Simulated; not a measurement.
Abridged output:

```
Relaxation: its limit of steps is 50 (relax.max_steps)
Pseudopotential: Cu, paw, valence charge 19
Crystal: 1 atoms, lattice volume = 11.957 Å³
Basis set: ecut = 420 eV, 259 PW (Γ), exchange–correlation on 36×36×36 points (8 copies of the dense FFT grid, shifted against one another)
Bands: 14, of which v1, the nominal top of the filled ones, is band 10 counted from 1 (9 counted from 0)
Symmetry: 8 space group operations
k-points: 4096 of 29791
Functional: x = pbe(κ = 0.804, μ = 0.2195149727645171), c = pbe(β = 0.06672455060314922)
SCF iter   1: F=—  HF=-6625.178990 eV  |F-HF|=—  |Δ(HF+E_count)|=         —  Δρ=6.83e-4  dr2=1.08e-5  ethr=1.77e-3  ⟨swp⟩=5.3  Hψ=285607  notcnv=0
SCF iter   2: F=—  HF=-6625.179115 eV  |F-HF|=—  |Δ(HF+E_count)|=   1.24e-4  Δρ=3.71e-4  dr2=3.98e-6  ethr=5.67e-8  ⟨swp⟩=3.1  Hψ=149398  notcnv=0
SCF 1 converged in 6 iterations: F = -6625.179128 eV  dr2 = 8.67e-13
relax step   1: F+E_penalty+E_count = -6625.17912798 eV  Δ(F+E_penalty+E_count) = +0.000e0 eV  max|allowed force component| = 0.000e0 eV/Å  Δτ_max = 0.0000 Å  (6 SCF iters, accepted)
SCF converged after 6 iterations
Free energy (F): -6625.179128 eV
Internal energy: -6625.168793 eV  (E = F + TS)
E sigma→0 (E₀):  -6625.173961 eV
Entropy (-TS):   -0.010335 eV (-10.335 meV/atom)
Fermi energy:    16.522615 eV
--- Forces (eV/Å), atoms counted from 1 ---
  atom   1  Cu     0.00000000    -0.00000000    -0.00000000
--- Stress (GPa, compression-positive) ---
        0.007813      -0.452159       0.000000
       -0.452159       0.007813       0.000000
        0.000000       0.000000      -0.000065
  P = ⅓ Tr σ = 0.0052 GPa (0.052 kbar)
--- Relaxed structure (1 steps of the walk, 1 accepted, 0 SCFs on fresh bases) ---
  atoms:
    - { symbol: Cu, position: [0.0, 0.0, 0.0] }
```

Task: What was computed, and what are the main results?

Result: Cu, 1 atom in the cell, with plane-wave PAW DFT at the PBE level (420 eV), without spin-orbit coupling. The last SCF converged to F = -6625.179128 eV, or -6625.1791 eV per atom, at a pressure of 0.01 GPa. The total energy compares only with runs of the same code, potentials and settings.

The cells carry an imposed strain or load. Whether these cells are dynamically stable was not tested. The final runs are not spin-polarised. The cell was made from Cu in the fcc (Cu type) structure (space group Fm-3m, No. 225) by this change: tensor shear ε_xy = +0.29 %.

Keys are those of the program.
